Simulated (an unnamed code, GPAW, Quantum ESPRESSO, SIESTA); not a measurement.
**HgS (F-43m, 2 atoms in the cell) computed with different codes at matched settings**

Self-consistent single point.

```xyz
2
Lattice="0.0000 2.9658 2.9658 2.9658 0.0000 2.9658 2.9658 2.9658 0.0000" Properties=species:S:1:pos:R:3 pbc="T T T"
Hg     0.0000     0.0000     0.0000
S      1.4829     1.4829     1.4829
```

Shared settings, as the unnamed code writes them: kpoints.mp_grid.grid = 7 7 7; scf.occupations.method = fermi_dirac; scf.occupations.width = 0.1 eV. Potentials and cutoffs stand in the table.

```
code                                                                                                                                model  pressure (GPa)       cutoff
----------------  -----------------------------------------------------------------------------------------------------------------------  --------------  -----------
unnamed                                                                                                                    PBE, PAW files            1.62      default
SIESTA            GGA PBE, numerical atomic orbitals DZP, PseudoDojo PBE standard norm-conserving potentials (rewritten from UPF to PSML)            1.17  grid 350 Ry
Quantum ESPRESSO                                                                          PBE, PSlibrary ultrasoft (PBE) pseudopotentials            1.79        50 Ry
GPAW                                                                                         PBE, GPAW PAW datasets PBE (gpaw-data 1.0.1)            2.09       600 eV
```

No clean gap comes from the unnamed code, SIESTA, Quantum ESPRESSO and GPAW: levels at the Fermi energy touch, overlap or are partly filled at this smearing.

On the unnamed code's run: spin-orbit coupling is off.

The spread over the programs that give each value: pressure within 0.92 GPa.

SIESTA uses small atom-centred bases, whose incompleteness enters pressures, forces and empty levels differently from a plane-wave cutoff. The unnamed code's pressure is given at a fixed set of plane waves, as the other plane-wave codes print theirs; with its correction for the finite basis it is 1.65 GPa.

On the base mesh (8 8 8) the same programs gave: the unnamed code pressure 1.61 GPa; Quantum ESPRESSO pressure 1.78 GPa; GPAW pressure 2.10 GPa; SIESTA pressure 1.16 GPa.

The starting cell comes from a database of computed structures (which also holds hypothetical and non-ambient phases and stackings), without a prior relaxation at this level. Its lattice was rescaled by a random factor within 2.5 % of one.

Left out of this page: ABINIT (with a known weakness of the program); CP2K (on another mesh); Elk and FLEUR (not drawn, or without a comparable value).

Keys are those of the unnamed code.
